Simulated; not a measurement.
Base system: HgSe in the zinc blende structure (space group F-43m, No. 216).

```yaml
crystal:
  lattice:
    - [0.00000, 3.03148, 3.03148]
    - [3.03148, 0.00000, 3.03148]
    - [3.03148, 3.03148, 0.00000]
  atoms:
    - { symbol: Hg, position: [0.00000, 0.00000, 0.00000] }
    - { symbol: Se, position: [0.25000, 0.25000, 0.25000] }
```

Cartesian axes are those of the cell as printed.

Method: LDA, PAW, cutoff 420 eV, no SOC.

Strains are applied to the cell and any free atomic positions relax.

One change was made to it. Results:

| quantity | base | after |
|---|---|---|
| valley order (the lowest conduction-band minima on the path, energy above the VBM, named in the base's zone) | – | Γ 0.02 eV; L along [1-11] 0.91 eV; L along [11-1] 1.00 eV |
| energy relative to the base (free energy F) | 0 meV/atom | +0.3 meV/atom |
| pressure (mean of the normal stresses, compression positive) | 0.0 GPa | 0.0 GPa |

Q: What was done to the base?
A) tensor shear ε_xy = +1.43 %
B) tensor shear ε_xy = +2.00 %
C) tensor shear ε_xy = +0.57 %
D) tensor shear ε_xy = +1.71 %

A: C, tensor shear ε_xy = +0.57 %. For comparison, the valley order in the other runs: tensor shear ε_xy = +2.00 % gives Γ 0.02 eV; L along [1-1-1] 0.75 eV; L along [111] 1.07 eV; tensor shear ε_xy = +1.71 % gives Γ 0.02 eV; L along [1-1-1] 0.78 eV; L along [111] 1.05 eV; tensor shear ε_xy = +1.43 % gives Γ 0.04 eV; L along [1-1-1] 0.83 eV; L along [111] 1.06 eV.

In this calculation the unstrained base is a zero-gap semimetal: its highest filled and lowest empty bands touch at Γ, so no valley order is given for it. The few hundredths of an eV at Γ in the sheared cells don't follow the size of the shear and shouldn't be read as a semiconductor's gap; the splitting of the L valleys does grow with the shear. With Hg present, leaving out spin-orbit coupling can change the band edges. No phonon test of stability was made. The final runs are not spin-polarised.
